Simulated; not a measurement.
System: cubic perovskite CsPbF3. Method: LDA (plane waves, PAW).

Run with plane-wave cutoff 520 eV, 8×8×8 k mesh, Fermi–Dirac smearing 0.01 eV, scalar-relativistic PAW data made under PBE.

Equation-of-state points:

| V (Å³/atom) | E − E_lowest (meV/atom) | P (GPa) |
|---|---|---|
| 19.877 | 14.24 | 3.82 |
| 20.300 | 6.08 | 2.39 |
| 20.723 | 1.46 | 1.13 |
| 21.146 | 0.00 | 0.00 |
| 21.569 | 1.34 | -1.00 |
| 21.992 | 5.18 | -1.89 |
| 22.415 | 11.23 | -2.68 |

Problem. Estimate the bulk modulus from the pressures at 20.723 and 21.569 Å³/atom, and compare it with a fit to all energies.

Solution. B = −V dP/dV. Between V = 20.723 and 21.569 Å³/atom, dP/dV = (-1.00 − (1.13))/(21.569 − 20.723) = -2.52 GPa per Å³/atom; at the midpoint 21.146 Å³/atom this gives B ≈ 53.2 GPa. The third-order Birch–Murnaghan fit gives V0 = 21.147 Å³/atom, B0 = 53.1 GPa, B′ = 4.9, which lies within 1 % of that estimate.

Note: the relaxation could not lower the start's symmetry, so the cell can be a saddle point above a distorted one.

Spin–orbit coupling is not included; it can shift volumes and moduli of such heavy elements.

The computed numbers hold no vibrational or temperature effects.
